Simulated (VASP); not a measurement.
# Bulk modulus of insulating or semiconducting compounds of the antifluorite structure type: LDA against PBE

VASP (plane waves, PAW); cells keep the symmetry of their structure type. Static lattice, from a third-order Birch-Murnaghan fit over five volumes at each level.

Here x stands for PBE B0 and y for LDA B0.

```csv
solid,PBE B0 (GPa),LDA B0 (GPa),cut-off (eV)
K2S,18.3,?,520
Li2Se,33.7,38.4,520
Li2S,40.6,46.1,520
Mg2Sn,41.0,47.6,520
Mg2Ge,50.6,57.8,520
Mg2Si,54.8,60.4,520
Be2C,201.3,215.9,520
```

The 6 complete rows are fitted with a straight line, y against x. With u = x - 70, the rows have u = -36.30, -29.40, -29.00, -19.40, -15.20, 131.30. Means: u 0.33333, y 77.70. About the means, the sum of products is 22023 and the sum of squares of u is 20869; the slope is their ratio. Least squares gives y = 77.35 + 1.05528·u. Residuals (row less fit): -0.64, -0.22, 0.85, 0.92, -0.91, -0.01; standard error 0.85 (degrees of freedom: 4). The slope is 1.06 with a standard error of 0.0059.

Task: What does the fit predict for y at x = 18.3, and how far is the calculated value from it?

Result: u = -51.70, so y = 77.35 + 1.05528 × (-51.70) = 22.79 GPa. The calculation gives 23.6 GPa, 0.81 GPa above the prediction (0.4 % of the range of y in the table). The row lies outside the fitted rows, so this is an extrapolation. From the scatter of the fitted rows alone, a prediction at this place has a standard error of 0.96 GPa, so the miss is 0.8 times that.

The rows are a random draw from the solids of this series computed here; series whose standard error about the line passes 12 to 30 % of the range of y, or with no trend, aren't shown in this form.
